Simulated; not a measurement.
The parent structure is SiO$_{2}$ (space group P4_12_12, No. 92).

```
SiO2
1.0
    5.08450     0.00000     0.00000
    0.00000     5.08450     0.00000
    0.00000     0.00000     7.10033
Si O
4 8
Direct
  0.29379   0.29379   0.00000
  0.79379   0.20621   0.75000
  0.20621   0.79379   0.25000
  0.70621   0.70621   0.50000
  0.24121   0.09332   0.17417
  0.74121   0.40668   0.57583
  0.25879   0.59332   0.07583
  0.75879   0.90668   0.67417
  0.90668   0.75879   0.32583
  0.40668   0.74121   0.42417
  0.59332   0.25879   0.92417
  0.09332   0.24121   0.82583
```

Method: PBE (PAW; 420 eV plane waves; without spin-orbit coupling).

One change was made to it. Results:

```
quantity                 base           after
-------------  --------------  --------------
density            2.17 g/cm³      2.03 g/cm³
electron mass  0.54 mₑ (at Γ)  0.56 mₑ (at Γ)
```

Which change produced these results?
A) pressure 1.5 GPa
B) pressure 3 GPa
C) pressure −2 GPa
D) pressure 0.7 GPa
E) pressure −1 GPa

E, pressure −1 GPa. For comparison, the electron mass in the other runs: pressure 0.7 GPa gives 0.53 mₑ (at Γ); pressure 1.5 GPa gives 0.52 mₑ (at Γ); pressure −2 GPa gives 0.57 mₑ (at Γ); pressure 3 GPa gives 0.50 mₑ (at Γ).

The levels and masses belong to the bands next to the band gap. Load acts through the strain it causes; cell and atoms are relaxed under it. Masses are band curvatures over ±0.01 Å⁻¹ around the edge. Whether these cells are dynamically stable was not tested.
